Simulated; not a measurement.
**Response to strain in CrB4**

Consider CrB$_{4}$ (space group Immm, No. 71; a = 2.830 Å, b = 4.708 Å, c = 5.463 Å; non-magnetic). This is the structure first assigned to CrB$_{4}$, held here by symmetry; later diffraction work found a distorted Pnnm structure, which is lower in energy. Axes: x, y, z lie along a, b, c of the conventional cell.

Strains are applied to the cell and any free atomic positions relax; under biaxial strain the out-of-plane vector relaxes too; under stress the whole cell relaxes.

Level of theory: DFT with PBEsol, PAW potentials and a 420 eV plane-wave cutoff, no SOC.

Notes on the quantities. energy relative to the base: free energy F.

```csv
change,energy relative to the base,volume per atom
base,0 meV/atom,7.28 Å³
"biaxial strain −0.85 %, plane normal [001], relaxed out of plane",+2.3 meV/atom,7.16 Å³
uniaxial strain ε_yy = −3.99 %,+24 meV/atom,6.99 Å³
"uniaxial stress, 2 GPa compression along x",+0.2 meV/atom,7.26 Å³
```

Without a gap, meshes like the base's 13×13×13 leave anisotropic stresses uncertain by several tenths of a GPa, and small strain energies with them. Stability under load was not tested beyond the relaxation. Seeded moments were not kept for the base. All final runs are without spin polarisation.
